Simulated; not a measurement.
The starting structures come from a database of crystals and need not be the phases stable at ambient conditions.

**Evanescent states of RbP(HO2)2 (I-42d, not sure to be the ambient phase, 16 atoms a cell, 13.1 Å³ an atom) along the normal of (101)**

Level of theory: PBEsol (plane waves, PAW).

Symmetry holds each hydrogen midway between two oxygens, an idealised average of the disordered protons. No gap correction and no spin-orbit coupling.

Energies count from the valence-band top; κ is the least over a 6×6 mesh across the current.

```json
[
 {"E (eV)": "0.12", "κ (1/Å)": "0.376", "where": "off Γ"},
 {"E (eV)": "0.38", "κ (1/Å)": "0.470", "where": "Γ"},
 {"E (eV)": "0.62", "κ (1/Å)": "0.481", "where": "Γ"},
 {"E (eV)": "0.88", "κ (1/Å)": "0.490", "where": "Γ"},
 {"E (eV)": "1.12", "κ (1/Å)": "0.496", "where": "Γ"},
 {"E (eV)": "1.38", "κ (1/Å)": "0.499", "where": "Γ"},
 {"E (eV)": "1.62", "κ (1/Å)": "0.500", "where": "Γ"},
 {"E (eV)": "1.88", "κ (1/Å)": "0.498", "where": "Γ"},
 {"E (eV)": "2.12", "κ (1/Å)": "0.495", "where": "Γ"},
 {"E (eV)": "2.38", "κ (1/Å)": "0.489", "where": "Γ"},
 {"E (eV)": "2.62", "κ (1/Å)": "0.481", "where": "Γ"},
 {"E (eV)": "2.88", "κ (1/Å)": "0.471", "where": "Γ"},
 {"E (eV)": "3.12", "κ (1/Å)": "0.459", "where": "Γ"},
 {"E (eV)": "3.38", "κ (1/Å)": "0.444", "where": "Γ"},
 {"E (eV)": "3.62", "κ (1/Å)": "0.426", "where": "Γ"},
 {"E (eV)": "3.88", "κ (1/Å)": "0.406", "where": "Γ"},
 {"E (eV)": "4.12", "κ (1/Å)": "0.381", "where": "Γ"},
 {"E (eV)": "4.38", "κ (1/Å)": "0.352", "where": "Γ"},
 {"E (eV)": "4.62", "κ (1/Å)": "0.317", "where": "Γ"},
 {"E (eV)": "4.88", "κ (1/Å)": "0.274", "where": "Γ"},
 {"E (eV)": "5.12", "κ (1/Å)": "0.218", "where": "Γ"},
 {"E (eV)": "5.38", "κ (1/Å)": "0.132", "where": "Γ"}
]
```

Q: How thick must the barrier be to attenuate the transmission by 10^6 when the electrodes' Fermi level lies at 1.62 eV, and what attenuation does that film give at 5.38 eV?

A: d = 6 ln 10 / (2 × 0.500) = 13.8 Å. At 5.38 eV it gives 6 × 0.132/0.500 = 1.6 decades.
